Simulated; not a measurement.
Consider this model of 3C silicon carbide, Ge on a C site. The frame is taken from a snapshot of dynamics held at 1000 K (mean kinetic temperature of the stretch 1087 K), run with the CHGNet potential and a short-range wall. The name is that of the starting crystal, which the dynamics can distort; the cell is held at a set size, which can lie a per cent or two off the relaxed lattice, and any defect was built in by hand and is neutral. The stretch lasted under a few ps.

```xyz
64
Lattice="8.7989 0.0000 0.0000 0.0000 8.7989 0.0000 0.0000 0.0000 8.7989" Properties=species:S:1:pos:R:3 pbc="T T T"
Si     0.2292     0.2265     8.7550
C      1.1329     1.0728     3.2246
Si     0.0474     2.2808     2.2372
C      1.1235     3.4212     1.2383
Si     2.1829     8.6238     2.2355
C      3.3465     0.9356     1.2644
Si     2.3613     2.3198     0.1034
C      3.2364     3.3277     3.4958
Si     0.1931     0.0755     4.4135
C      1.3053     1.2207     7.5597
Si     8.6056     2.1506     6.6134
C      0.8692     3.2196     5.5696
Si     2.3271     0.1163     6.5937
C      3.1012     1.1516     5.2808
Si     2.0558     2.2278     4.3767
C      3.1403     3.2209     7.6885
Si     0.0220     4.3160     0.0426
C      0.9720     5.5677     3.3755
Si     0.0368     6.7620     2.2826
C      1.0543     7.8168     1.0662
Si     2.3365     4.4935     2.3567
C      3.3892     5.3595     0.9731
Si     2.1050     6.5896     0.0554
C      3.2942     7.4907     3.2084
Si     8.5231     4.3696     4.4348
C      1.1190     5.5270     7.7556
Si     0.1651     6.7326     6.6582
C      1.2319     7.6617     5.4941
Si     2.2030     4.3237     6.5936
C      3.4049     5.5523     5.5533
Si     2.1290     6.6895     4.3213
C      3.2273     7.5326     7.6810
Si     4.1240     8.4618     0.1053
C      5.4416     0.8657     3.1546
Si     4.2325     2.1493     2.3240
C      5.4642     3.3308     1.2010
Si     6.7989     8.6322     2.0768
C      7.7620     1.0289     1.1637
Si     6.7295     2.3905     0.3640
C      7.6510     3.2801     3.3542
Si     4.3491     8.7142     4.2980
Ge     5.3386     1.2970     7.6261
Si     4.0566     2.3497     6.2457
C      5.4101     3.2017     5.3194
Si     6.8000     8.6224     6.6005
C      7.7276     0.9345     5.4022
Si     6.7012     2.1349     4.2580
C      7.6383     3.2745     7.6987
Si     4.4272     4.2537     8.7328
C      5.5589     5.4852     3.2592
Si     4.3757     6.5389     2.0949
C      5.6063     7.5911     1.0497
Si     6.6829     4.3100     2.0926
C      7.8541     5.4441     1.1949
Si     6.5625     6.4457     8.7687
C      7.7935     7.7848     3.4222
Si     4.4010     4.6562     4.4694
C      5.6394     5.3935     7.7031
Si     4.5213     6.6949     6.6245
C      5.5826     7.6718     5.5407
Si     6.4522     4.2827     6.5639
C      7.8652     5.5728     5.6386
Si     6.6439     6.5635     4.3914
C      7.8307     7.7092     7.7463
```

These are PBE, scalar-relativistic without spin-orbit coupling (plane waves to 420 eV, PAW) values and carry that method's errors. Sampling: a 2×2×2 Γ-centred mesh; Fermi-Dirac width 0.02 eV; no spin polarisation.

Task: What static pressure (without the ions' kinetic part) does the frame have on this sampling and cutoff?

Result: 4.60 GPa

Task: What forces act on the atoms?

Result: 
```
atom     Fx     Fy     Fz
----  -----  -----  -----
Si1   -2.33  -1.61  -0.61
C2     0.12   0.78   0.24
Si3    0.16  -1.83   0.08
C4     1.33  -1.68  -0.95
Si5    0.39   2.92  -0.20
C6    -2.02   1.35  -1.57
Si7   -3.54  -3.70   1.96
C8     0.72   0.94  -1.68
Si9   -1.54  -1.63   0.22
C10   -2.61   0.28   3.11
Si11   2.00  -0.67  -0.34
C12    1.91   1.50  -1.92
Si13  -0.68  -2.64  -0.97
C14    2.52  -2.74   0.87
Si15  -1.87   0.94  -0.42
C16    3.74   2.91  -1.84
Si17   0.48   2.16  -1.34
C18    1.94  -0.81  -0.48
Si19  -0.77  -2.42  -0.94
C20    1.11  -1.93   0.61
Si21  -2.56  -0.31  -1.16
C22   -1.49   2.04   2.04
Si23   0.83  -1.54  -0.77
C24   -0.11   2.07   0.62
Si25   4.64   1.85   1.68
C26   -0.31  -1.39  -0.68
Si27  -0.93  -2.40   0.28
C28   -0.41   3.28   0.82
Si29  -2.25   2.50  -0.12
C30   -2.55   0.92   1.20
Si31   0.97  -3.61   1.81
C32   -0.42   1.14  -0.41
Si33   3.61   3.04   0.98
C34    1.69   2.38   0.61
Si35   2.75  -0.23   0.13
C36   -1.69  -0.34   0.82
Si37  -3.21   0.78   2.13
C38    1.79   2.97  -0.94
Si39  -0.14  -2.61  -3.42
C40    0.58  -0.14  -2.95
Si41   0.99   0.12   0.87
Ge42   1.53  -2.44   1.77
Si43   1.08   0.16   0.46
C44    1.25   2.29   0.48
Si45  -1.30   1.50  -1.35
C46    0.25   2.40   1.20
Si47  -4.02  -3.24   2.12
C48    0.40   0.11   1.77
Si49   0.33   0.99  -0.38
C50    0.04   0.67  -0.17
Si51   2.74  -1.35   0.08
C52   -1.60  -0.60  -0.09
Si53  -1.18   2.82   2.93
C54   -1.90   0.83  -1.28
Si55   3.85   1.48   1.42
C56   -0.54  -1.12  -1.44
Si57   1.82  -4.25  -2.44
C58   -3.73   0.03  -0.65
Si59  -1.25  -2.61   0.27
C60   -0.94   0.15  -1.39
Si61   2.87   0.08  -0.80
C62   -3.75  -0.87  -1.48
Si63   0.72   0.52   0.74
C64    0.50  -0.23   0.86
```
(forces in eV/Å)
